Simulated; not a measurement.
We look at the formation energy of KC2 (I4/mmm) from the elements. Reaction: 2 C (graphite) + K (bcc) → KC2 (I4/mmm). A negative value means that the right-hand side lies lower. The value is per atom of the solid.

KC2 (I4/mmm), 6 atoms in the cell; this is a structure built by hand that this text hasn't matched to a measured one, k-point mesh 8×8×8 on the run's own vectors.
```yaml
crystal:
  lattice:
    - [5.58503, 0.00000, 0.00000]
    - [0.00000, 5.58503, 0.00000]
    - [-2.79251, -2.79251, 5.63922]
  atoms:
    - { symbol: C, position: [0.82786, 0.82786, 0.65572] }
    - { symbol: C, position: [0.93910, 0.93910, 0.87821] }
    - { symbol: C, position: [0.06090, 0.06090, 0.12179] }
    - { symbol: C, position: [0.17214, 0.17214, 0.34428] }
    - { symbol: K, position: [0.75000, 0.25000, 0.50000] }
    - { symbol: K, position: [0.25000, 0.75000, 0.50000] }
```

C (graphite, P6₃/mmc), 4 atoms in the cell, k-point mesh 18×18×6 on the run's own vectors. Conventional cell: a = 2.4650 Å, b = 2.4650 Å, c = 6.7419 Å, α = 90.00°, β = 90.00°, γ = 120.00°.

K (bcc, Im-3m), 1 atom in the cell, k-point mesh 16×16×16 on the run's own vectors. Conventional cell: a = b = c = 5.174 Å, α = β = γ = 90.00°.

Computed with an electronic-structure code (plane waves, PAW), the program's default PAW set, cutoff 420 eV, 500 eV for r2SCAN. The structures are at rest with PBE+D3(BJ); other levels are single points on them. HSE06 runs on coarser k-point meshes, mended by the PBE difference between the two meshes. Some cells are metallic or hold partly filled levels, where a hybrid on a coarse mesh is less sure. Neutral cells; Fermi-Dirac smearing of at most 0.10 eV in the solids, energies taken to zero width. The lattices are those relaxed with PBE+D3(BJ), so at other levels the solids can be strained, which adds to the spread. A dispersion term (D3(BJ), or D4 for r2SCAN) was computed beside these levels and is taken off wherever the name lacks it. No zero-point or thermal terms. Cells are local rest points, mostly with their start's symmetry.

Problem. Give the value at the level PBE+D3(BJ).

Solution. 0.46 eV/atom, for 2 C (graphite) + K (bcc) → KC2 (I4/mmm).

Problem. How does the value move with the functional?

Solution. 
| Level | value (eV/atom) | less PBE+D3(BJ) |
|---|---|---|
| PBE | 0.41 | -0.05 |
| r2SCAN | 0.37 | -0.09 |
| HSE06 | 0.45 | -0.01 |

The levels span 0.09 eV/atom, from r2SCAN (0.37) to PBE+D3(BJ) (0.46).

The program is a quantum-chemistry and plane-wave code.
